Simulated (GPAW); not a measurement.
Input and output of a self-consistent single point for Y (P1, 4 atoms in the cell) (GPAW)

Method of the run: PBE, GPAW PAW datasets PBE (gpaw-data 1.0.1) (plane waves; GPAW).

Input as run:

```python
from ase import Atoms
from ase.units import GPa
from gpaw import GPAW, PW, FermiDirac

atoms = Atoms(['Y', 'Y', 'Y', 'Y'],
              cell=[[3.621222, 0.000000, 0.000000],
                    [-1.810611, 3.136070, 0.000000],
                    [0.000000, 0.000000, 11.651305]],
              positions=[[0.034680, -0.044582, 0.080534],
                         [0.041246, 0.032095, 5.839343],
                         [0.014402, 2.040202, 2.753704],
                         [1.720285, 1.108353, 8.803377]],
              pbc=True)

calc = GPAW(mode=PW(600),
            xc='PBE',
            kpts={'size': (6, 6, 2), 'gamma': True},
            occupations=FermiDirac(0.1),
            nbands=-8,
            convergence={'density': 1e-05},
            symmetry={'symmorphic': False, 'tolerance': 0.0005},
            maxiter=120,
            txt='-')

atoms.calc = calc

energy = atoms.get_potential_energy()
print('Energy (eV):', round(energy, 6))
forces = atoms.get_forces()
print('Forces (eV/Ang):')
print(forces.round(5))
stress = atoms.get_stress()
print('Stress (GPa, Voigt):', (stress / GPa).round(4))
```

Output, abridged:

```
Input parameters:
  convergence: {density: 1e-05}
  kpts: {gamma: True,
         size: (6, 6, 2)}
  maxiter: 120
  mode: {ecut: 600.0,
         name: pw}
  nbands: -8
  occupations: {fixmagmom: False,
                name: fermi-dirac,
                width: 0.1}
  symmetry: {symmorphic: False,
             tolerance: 0.0005}
  xc: PBE

species:
  Y:
    name: Yttrium
    Z: 39.0
    valence: 11
    core: 28
    charge: 0.0
    file: Y.PBE.gz

    # Using partial waves for Y as LCAO basis

Reference energy: -368365.535731  # eV

Spin-paired calculation

Convergence criteria:
 Maximum [total energy] change in last 3 cyles: 0.0005 eV / valence electron
 Maximum integral of absolute [dens]ity change: 1e-05 electrons / valence electron
 Maximum integral of absolute [eigenst]ate change: 4e-08 eV^2 / valence electron
 Maximum number of scf [iter]ations: 120

Symmetries present (total): 1
Symmetries with fractional translations: 0
72 k-points: 6 x 6 x 2 Monkhorst-Pack grid + [1/12,1/12,1/4]
40 k-points in the irreducible part of the Brillouin zone
       k-points in crystal coordinates                weights
   0:     0.00000000    0.00000000    0.00000000          1/72
   1:     0.00000000    0.00000000    0.50000000          1/72
   2:     0.00000000    0.16666667    0.00000000          2/72
   [... 7 lines left out ...]
          ...
  39:     0.50000000    0.50000000    0.50000000          1/72

Wave functions: Plane wave expansion
  Cutoff energy: 600.000 eV
  Number of coefficients (min, max): 4399, 4443
  Pulay-stress correction: 0.000000 eV/Ang^3 (de/decut=0.000000)

Occupation numbers: Fermi-Dirac:
  width: 0.1000  # eV

Eigensolver

Densities:
  Coarse grid: 21*21*70 grid
  Fine grid: 42*42*140 grid
  Total Charge: 0.000000

Density mixing:
  Method: separate
  Backend: pulay
  Linear mixing parameter: 0.05
  old densities: 5
  Damping of long wavelength oscillations: 50

Hamiltonian:
  XC and Coulomb potentials evaluated on a 42*42*140 grid
  External potential:
    NoExternalPotential

XC parameters: PBE with 2 nearest neighbor stencil

Number of atoms: 4
Number of atomic orbitals: 52
Number of bands in calculation: 30
Number of valence electrons: 44
Bands to converge: occupied

Density initialized from atomic densities
  30 bands from LCAO basis set

Atomic positions and initial magnetic moments

Positions:
   0 Y      0.034680   -0.044582    0.080534    ( 0.0000,  0.0000,  0.0000)
   1 Y      0.041246    0.032095    5.839343    ( 0.0000,  0.0000,  0.0000)
   2 Y      0.014402    2.040202    2.753704    ( 0.0000,  0.0000,  0.0000)
   3 Y      1.720285    1.108353    8.803377    ( 0.0000,  0.0000,  0.0000)

Unit cell:
           periodic     x           y           z      points  spacing
  1. axis:    yes    3.621222    0.000000    0.000000    21     0.1493
  2. axis:    yes   -1.810611    3.136070    0.000000    21     0.1493
  3. axis:    yes    0.000000    0.000000   11.651305    70     0.1664

  Lengths:   3.621222   3.621222  11.651305
  Angles:   90.000000  90.000000 120.000002

Effective grid spacing dv^(1/3) = 0.1624

     iter     time        total  log10-change:
                         energy   eigst   dens
iter:   1 --:--:--   -19.011428
iter:   2 --:--:--   -18.928661   -1.57  -1.44
iter:   3 --:--:--   -18.879525   -2.79  -1.49
iter:   4 --:--:--   -18.692379   -1.51  -1.52
iter:   5 --:--:--   -18.699410   -2.21  -1.82
iter:   6 --:--:--   -18.682352c  -2.84  -1.90
iter:   7 --:--:--   -18.702355c  -2.69  -2.09
iter:   8 --:--:--   -18.702372c  -3.84  -2.35
iter:   9 --:--:--   -18.698161c  -4.20  -2.38
iter:  10 --:--:--   -18.690587c  -2.89  -2.47
iter:  11 --:--:--   -18.690692c  -4.08  -3.01
iter:  12 --:--:--   -18.690706c  -4.92  -3.21
iter:  13 --:--:--   -18.690738c  -5.39  -3.28
iter:  14 --:--:--   -18.690735c  -6.30  -3.43
iter:  15 --:--:--   -18.690709c  -6.15  -3.47
iter:  16 --:--:--   -18.690714c  -6.17  -3.63
iter:  17 --:--:--   -18.690716c  -6.98  -4.03
iter:  18 --:--:--   -18.690713c  -7.75c -4.13
iter:  19 --:--:--   -18.690709c  -7.53c -4.17
iter:  20 --:--:--   -18.690707c  -7.67c -4.25
iter:  21 --:--:--   -18.690707c  -7.92c -4.31
iter:  22 --:--:--   -18.690706c  -7.48c -4.38
iter:  23 --:--:--   -18.690706c  -8.02c -4.56
iter:  24 --:--:--   -18.690707c  -8.73c -4.64
iter:  25 --:--:--   -18.690707c  -8.75c -4.72
iter:  26 --:--:--   -18.690707c  -9.13c -4.86
iter:  27 --:--:--   -18.690706c  -9.19c -5.00c

Converged after 27 iterations.

Dipole moment: (-1.765895, 0.275962, -5.621103) |e|*Ang

Energy contributions relative to reference atoms: (reference = -368365.535731)

Kinetic:         +0.620464
Potential:       +1.987141
External:        +0.000000
XC:             -20.551862
Entropy (-ST):   -0.215583
Local:           -0.638658
SIC:             +0.000000
--------------------------
Free energy:    -18.798497
Extrapolated:   -18.690706

Showing only first 2 kpts
 Kpt  Band  Eigenvalues  Occupancy
  0    20      6.85625    0.01916
  0    21      7.07064    0.00226
  0    22      7.46207    0.00005
  0    23      7.98138    0.00000

  1    20      6.67716    0.10961
  1    21      7.06033    0.00251
  1    22      7.65713    0.00001
  1    23      8.05701    0.00000

Fermi level: 6.39239

No gap
No difference between direct/indirect transitions
Energy (eV): -18.690706

Forces in eV/Ang:
  0 Y    -0.06311    0.04093   -0.51580
  1 Y    -0.07567   -0.01722   -0.10804
  2 Y     0.02256    0.03745    0.74277
  3 Y     0.11623   -0.06116   -0.11892

Stress tensor:
     0.004173    -0.000886    -0.000466
    -0.000886     0.002375    -0.000113
    -0.000466    -0.000113     0.001364
Stress (GPa, Voigt): [ 0.6686  0.3805  0.2185 -0.0181 -0.0747 -0.1419]
```

The run converged in 27 iterations. GPAW prints stress with tension positive.

The starting cell was generated: these elements placed on a structure prototype, without a prior relaxation; it need not be a known phase or ordering of this composition. Its atoms were displaced at random from the sites of space group no. 194.

Cost on one core of a shared machine: roughly 5 min.
